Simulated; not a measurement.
DFT, PBE, plane waves, the program's default PAW files: Cs2AgBiF6, supercell, atoms displaced (from the phase in space group 225, mp-1114309) (F12Ag2Cs4Bi2), 20 atoms. Basis and mesh were picked for this test and aren't claimed converged.

| Item | Result |
|---|---|
| cell | 13.22, 6.61, 6.61 Å; 60, 60, 60° |
| distance to the nearest atom | 2.17 to 3.26 Å |
| task | single point |
| k mesh | 2×4×4 |
| hamiltonian.xc | pbe |
| kind of files | paw |
| scf.occupations.method | gaussian |
| scf.occupations.width | 0.05 eV |
| scf.initial_density.chi_scale | 0.1 |
| output.forces | true |
| binding of workers (--pin) | off |
| k-point pools (--kpoint-pools) | 1 |
| memory maximum (--max-ram) | 8GiB |
| accuracy | medium (default) |
| basis.precision | auto (default) |
| basis.xc_grid | 2 (default) |
| scf.eigensolver.kind | auto (default) |
| scf.convergence.dr2_threshold | 4.08456e-07 (default) |
| scf.lower_state_search | light (default) |
| k-points after symmetry | 20 |
| bands at the start | 114 |
| electrons | 188 |
| plane waves at Γ | 8011 |
| cutoff (eV) | 420 |
| FFT grid | 90×45×45 |
| symmetry operations | 1 |

Settings of this run: scf.mixing.algorithm = anderson, scf.mixing.preconditioner = auto, scf.mixing.ndim = 1, scf.algorithm = auto; 4 threads.

```
iteration  dr2 (eV)    Hψ
---------  --------  ----
1            9.57e1  9131
2            1.06e1  5760
3            1.99e0  4297
4           6.99e-1  3720
5           2.92e-1  2403
6           1.27e-1  2601
7           5.76e-2  2025
8           2.66e-2  2219
9           1.25e-2  2022
10          5.94e-3  2046
11          2.84e-3  2455
12          1.37e-3  2020
13          6.68e-4  2020
14          3.26e-4  2020
15          1.59e-4  2044
16          7.82e-5  2020
17          3.85e-5  2020
18          1.90e-5  2026
19          9.41e-6  2030
20          4.67e-6  2028
21          2.32e-6  2039
22          1.16e-6  2033
23          5.80e-7  2023
24          2.89e-7  5645
```

It converged after 24 SCF iterations.

**Question.** Which change of one setting makes this cycle converge in far fewer steps?

**Answer.** One answer among several that fit: scf.mixing.ndim = not set (11 SCF iterations) or scf.mixing.ndim = 16 (11 SCF iterations) or scf.mixing.ndim = 4 (12 SCF iterations), all else kept. In that run the program took: scf.eigensolver.kind band_cg, --slots 4. The first change moves the result by: energy under 0.001 meV/atom, forces (largest component) 0.020 meV/Å. Counts are of single runs.

Keys are those of the program.
